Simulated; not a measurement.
Band offsets of MgO less AlN at a (11-20) junction, both in the wurtzite type (MgO held in this type, which need not be the stable form) on the lattice of AlN, plain interfaces, from a 7/7 superlattice relaxed at PBE. Every level ran on that geometry; hybrids on coarser meshes.

Methods: PBE (plane waves to 420 eV, PAW); HSE06 (plane waves to 420 eV, PAW). Geometries and values that name no level are of the first. No spin–orbit coupling; PBE gaps are too small against experiment. Its k-point mesh 5×5×1, Fermi–Dirac width 0.01 eV. HSE06 ran on meshes of its own (4×4×6, 3×4×1); its edges and gaps are taken over the mesh and over extra points off it, mostly where PBE has its edges.

```
level                     valence offset (eV)  conduction offset (eV)  alignment
------------------------  -------------------  ----------------------  ---------
PBE                                     -1.89                       –          –
HSE06 edges, PBE line-up                    ?                       ?          ?
HSE06                                       ?                       ?          –
```

**Question.** Some entries are withheld; supply them.

**Answer.** 
- HSE06 edges, PBE line-up, valence offset (eV): -2.20
- HSE06 edges, PBE line-up, conduction offset (eV): -2.48
- HSE06 edges, PBE line-up, alignment: type II
- HSE06, valence offset (eV): -2.26
- HSE06, conduction offset (eV): -2.54

Against the last row, PBE's valence offset differs by +0.37 eV (PBE less that row).
